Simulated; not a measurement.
# Smallest direct gap on the k points sampled of SrGaHO₂ (model structure, started from the SrVO2H type, P4/mmm, No. 123, 5 atoms in the cell) at several levels of theory

No measured value is used here.

```
level (code)                                 value (eV)  cell (Å³/atom)
-------------------------------------------  ----------  --------------
LDA                                       1.11           10.73
PBE                                       0.76           11.57
PBE+SOC                                   1.08           11.10
PBEsol                                    0.95           11.10
PBEsol+SOC                                0.95           11.10
r²SCAN                                    1.64           11.17
r²SCAN+SOC                                1.67           11.10
dielectric-dependent PBEsol hybrid        2.48           11.10
HSE06                                     2.50           11.10
HSE06+SOC                                 2.50           11.10
PBE0                                      3.18           11.10
```

At these levels the smallest gap is indirect and lower: PBE 0.58, PBE+SOC 0.93, PBEsol 0.85, PBEsol+SOC 0.86, r²SCAN 1.48, r²SCAN+SOC 1.53 eV. Computed values are for a static lattice. Spin–orbit coupling is included only where a level's name says +SOC; with heavier elements it mostly lowers gaps and can invert bands.  The dielectric-dependent PBEsol hybrid took an exact-exchange fraction of 0.186 (1/ε∞ as computed). Values are at the PBEsol cell; LDA at the level's own relaxed cell; PBE at the level's own equilibrium cell; PBEsol at the level's own relaxed cell; r²SCAN at the level's own equilibrium cell. Cutoffs and k meshes differ between the levels. The program's density-functional and Hartree–Fock values are scalar-relativistic unless marked +SOC, with PAW data made under PBE.

A model structure was made by putting elements into a prototype or built by hand; it is no filed structure, need not be a known phase, and can be a saddle point held by its symmetry.

The program is an electronic-structure code.
